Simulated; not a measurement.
## Lattice constant a of diamond and zinc-blende semiconductors: PBEsol against PBE

unnamed code (plane waves, PAW); cells keep the symmetry of their structure type. The program is a plane-wave DFT code; potentials: the later of its two PAW sets. Static lattice, each level relaxed to under 0.1 GPa.

Here x stands for PBE a and y for PBEsol less PBE.

| solid | PBE a (Å) | PBEsol less PBE (Å) |
|---|---|---|
| BN | 3.625 | -0.019 |
| AlN | 4.403 | -0.026 |
| ZnS | 5.443 | -0.087 |
| BeTe | 5.664 | -0.059 |
| AlAs | 5.728 | -0.054 |
| CdTe | 6.618 | ? |
| Sn | 6.656 | -0.115 |

### Question
Fit y against x with a straight line, and predict the withheld value at x = 6.618.

### Answer
With u = x - 5.3, the rows have u = -1.6750, -0.8970, 0.1430, 0.3640, 0.4280, 1.3560. Means: u -0.046833, y -0.0600. About the means, the sum of products is -0.17468 and the sum of squares of u is 5.7719; the slope is their ratio. Least squares gives y = -0.0614 - 0.03026·u. Residuals (row less fit): -0.0083, 0.0083, -0.0213, 0.0134, 0.0204, -0.0126; standard error 0.0183 (degrees of freedom: 4). The slope is -0.0303 with a standard error of 0.0076. At the withheld row, u = 1.3180, so y = -0.0614 - 0.03026 × 1.3180 = -0.1013 Å. The calculation gives -0.129 Å, 0.0277 Å below the prediction (25.2 % of the range of y in the table). The row lies between fitted rows. From the scatter of the fitted rows alone, a prediction at this place has a standard error of 0.0223 Å, so the miss is 1.2 times that.

AlN is here a metastable form; wurtzite is the usual one. Sn is here grey tin, stable below 13 °C. The rows are a random draw from the solids of this series computed here; series whose standard error about the line passes 12 to 30 % of the range of y, or with no trend, aren't shown in this form.
